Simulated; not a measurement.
**Ti3O5: pressure series**

Take Ti3O5 (space group Cmcm, No. 63; a = 3.750 Å, b = 9.793 Å, c = 9.822 Å) as the base.

Cell and atoms are relaxed at each pressure.

Calculations: PBEsol (PAW; 420 eV plane waves; no SOC).

Notes on the quantities. enthalpy: H = E + PV relative to the base's energy.

```
change               density  shortest interatomic distance       enthalpy
----------------  ----------  -----------------------------  -------------
base              4.12 g/cm³                        1.883 Å              –
pressure 0.3 GPa  4.12 g/cm³                        1.882 Å  +0.02 eV/atom
pressure 0.7 GPa  4.13 g/cm³                        1.881 Å  +0.05 eV/atom
pressure 1.5 GPa  4.15 g/cm³                        1.878 Å  +0.11 eV/atom
pressure 3 GPa    4.19 g/cm³                        1.872 Å  +0.21 eV/atom
pressure 5 GPa    (withheld)                     (withheld)  +0.35 eV/atom
pressure 7.5 GPa  4.37 g/cm³                        1.876 Å  +0.51 eV/atom
```

**Question.** Between 5 and 7.5 GPa the cell changes shape abruptly within the same space group (a lengthens, b shortens); the 5 GPa point still belongs to the low-pressure branch. Estimate the withheld entries from the trend of that branch.

**Answer.** 
- pressure 5 GPa, density: 4.24 g/cm³
- pressure 5 GPa, shortest interatomic distance: 1.864 Å

Load acts through the strain it causes; cell and atoms are relaxed under it. No phonon test of stability was made. Competing high-pressure phases were not computed. No Hubbard U is applied, and correlation can decide whether such a compound is a metal. The final runs are not spin-polarised.
